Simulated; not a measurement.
Start of a relaxation of (CdSe)4/(CdTe)4 wurtzite (10-10) superlattice on CdSe (CdTe held in this type, which need not be the stable form):

```yaml
crystal:
  lattice:
    - [4.38321, 0.00000, 0.00000]
    - [0.00000, 7.15444, 0.00000]
    - [0.00000, 0.00000, 32.03269]
  atoms:
    - { symbol: Cd, position: [0.00000, 0.00000, 0.00000] }
    - { symbol: Se, position: [0.00000, 0.37600, 0.00000] }
    - { symbol: Cd, position: [0.50000, 0.50000, 0.03950] }
    - { symbol: Se, position: [0.50000, 0.87600, 0.03950] }
    - { symbol: Cd, position: [0.50000, 0.00000, 0.11849] }
    - { symbol: Se, position: [0.50000, 0.37600, 0.11849] }
    - { symbol: Cd, position: [0.00000, 0.50000, 0.15798] }
    - { symbol: Se, position: [0.00000, 0.87600, 0.15798] }
    - { symbol: Cd, position: [0.00000, 0.00000, 0.23698] }
    - { symbol: Se, position: [0.00000, 0.37600, 0.23698] }
    - { symbol: Cd, position: [0.50000, 0.50000, 0.27647] }
    - { symbol: Se, position: [0.50000, 0.87600, 0.27647] }
    - { symbol: Cd, position: [0.50000, 0.00000, 0.35546] }
    - { symbol: Se, position: [0.50000, 0.37600, 0.35546] }
    - { symbol: Cd, position: [0.00000, 0.50000, 0.39496] }
    - { symbol: Se, position: [0.00000, 0.87600, 0.39496] }
    - { symbol: Cd, position: [0.00000, 0.00000, 0.47829] }
    - { symbol: Te, position: [0.00000, 0.37600, 0.47829] }
    - { symbol: Cd, position: [0.50000, 0.50000, 0.52213] }
    - { symbol: Te, position: [0.50000, 0.87600, 0.52213] }
    - { symbol: Cd, position: [0.50000, 0.00000, 0.60980] }
    - { symbol: Te, position: [0.50000, 0.37600, 0.60980] }
    - { symbol: Cd, position: [0.00000, 0.50000, 0.65364] }
    - { symbol: Te, position: [0.00000, 0.87600, 0.65364] }
    - { symbol: Cd, position: [0.00000, 0.00000, 0.74132] }
    - { symbol: Te, position: [0.00000, 0.37600, 0.74132] }
    - { symbol: Cd, position: [0.50000, 0.50000, 0.78515] }
    - { symbol: Te, position: [0.50000, 0.87600, 0.78515] }
    - { symbol: Cd, position: [0.50000, 0.00000, 0.87283] }
    - { symbol: Te, position: [0.50000, 0.37600, 0.87283] }
    - { symbol: Cd, position: [0.00000, 0.50000, 0.91667] }
    - { symbol: Te, position: [0.00000, 0.87600, 0.91667] }
```

The numbers are results of PBE (plane waves to 420 eV, PAW), not measurements. No spin–orbit coupling. Its k-point mesh 6×4×1, Fermi–Dirac width 0.01 eV.

Held fixed: cell quantities a, b, angles; free forces relaxed under 0.02 eV/Å.

What does it relax into, and how much energy is released?

The energy falls by 0.599 eV, and the end has space group Pmc2_1, which the start had and the run cannot lower.

```yaml
crystal:
  lattice:
    - [4.38321, 0.00000, 0.00000]
    - [0.00000, 7.15444, 0.00000]
    - [0.00000, 0.00000, 32.46729]
  atoms:
    - { symbol: Cd, position: [0.00000, 0.00980, 0.00485] }
    - { symbol: Se, position: [0.00000, 0.38252, 0.00046] }
    - { symbol: Cd, position: [0.50000, 0.50681, 0.03982] }
    - { symbol: Se, position: [0.50000, 0.88191, 0.04301] }
    - { symbol: Cd, position: [0.50000, 0.00693, 0.12080] }
    - { symbol: Se, position: [0.50000, 0.38275, 0.11810] }
    - { symbol: Cd, position: [0.00000, 0.50662, 0.15732] }
    - { symbol: Se, position: [0.00000, 0.88238, 0.15963] }
    - { symbol: Cd, position: [0.00000, 0.00662, 0.23764] }
    - { symbol: Se, position: [0.00000, 0.38238, 0.23533] }
    - { symbol: Cd, position: [0.50000, 0.50693, 0.27416] }
    - { symbol: Se, position: [0.50000, 0.88275, 0.27686] }
    - { symbol: Cd, position: [0.50000, 0.00681, 0.35514] }
    - { symbol: Se, position: [0.50000, 0.38191, 0.35195] }
    - { symbol: Cd, position: [0.00000, 0.50980, 0.39011] }
    - { symbol: Se, position: [0.00000, 0.88252, 0.39450] }
    - { symbol: Cd, position: [0.00000, 0.98263, 0.47433] }
    - { symbol: Te, position: [0.00000, 0.37559, 0.47246] }
    - { symbol: Cd, position: [0.50000, 0.48709, 0.52056] }
    - { symbol: Te, position: [0.50000, 0.87773, 0.52394] }
    - { symbol: Cd, position: [0.50000, 0.98571, 0.60872] }
    - { symbol: Te, position: [0.50000, 0.37611, 0.60456] }
    - { symbol: Cd, position: [0.00000, 0.48667, 0.65295] }
    - { symbol: Te, position: [0.00000, 0.87675, 0.65760] }
    - { symbol: Cd, position: [0.00000, 0.98667, 0.74201] }
    - { symbol: Te, position: [0.00000, 0.37675, 0.73736] }
    - { symbol: Cd, position: [0.50000, 0.48571, 0.78624] }
    - { symbol: Te, position: [0.50000, 0.87611, 0.79040] }
    - { symbol: Cd, position: [0.50000, 0.98709, 0.87440] }
    - { symbol: Te, position: [0.50000, 0.37773, 0.87102] }
    - { symbol: Cd, position: [0.00000, 0.48263, 0.92063] }
    - { symbol: Te, position: [0.00000, 0.87559, 0.92250] }
```
